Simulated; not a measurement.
Start of a relaxation of (GaN)4/(ZnO)2 wurtzite (0001) superlattice on GaN:

```xyz
12
Lattice="3.2181 0.0000 0.0000 -1.6091 2.7870 0.0000 0.0000 0.0000 15.8803" Properties=species:S:1:pos:R:3 pbc="T T T"
Ga     0.0000     1.8580     0.0000
N      0.0000     1.8580     1.9716
Ga     1.6091     0.9290     2.6218
N      1.6091     0.9290     4.5935
Ga     0.0000     1.8580     5.2437
N      0.0000     1.8580     7.2153
Ga     1.6091     0.9290     7.8656
N      1.6091     0.9290     9.8372
Zn     0.0000     1.8580    10.4967
O      0.0000     1.8580    12.5244
Zn     1.6091     0.9290    13.1931
O      1.6091     0.9290    15.2208
```

Calculation: PBE (plane waves to 420 eV, PAW). No spin–orbit coupling. Its k-point mesh 9×9×2, Fermi–Dirac width 0.01 eV.

Held fixed: cell quantities a, b, angles; free forces relaxed under 0.02 eV/Å.

Q: What does it relax into, and how much energy is released?

A: The energy falls by 0.357 eV, and the end has space group P3m1, which the start had and the run cannot lower.

```xyz
12
Lattice="3.2181 0.0000 0.0000 -1.6091 2.7870 0.0000 0.0000 0.0000 16.1107" Properties=species:S:1:pos:R:3 pbc="T T T"
Ga     0.0000     1.8580     0.0959
N      0.0000     1.8580     2.0266
Ga     1.6091     0.9290     2.7410
N      1.6091     0.9290     4.6653
Ga     0.0000     1.8580     5.3760
N      0.0000     1.8580     7.3016
Ga     1.6091     0.9290     8.0179
N      1.6091     0.9290     9.9512
Zn     0.0000     1.8580    10.4531
O      0.0000     1.8580    12.8138
Zn     1.6091     0.9290    13.0846
O      1.6091     0.9290    15.5738
```
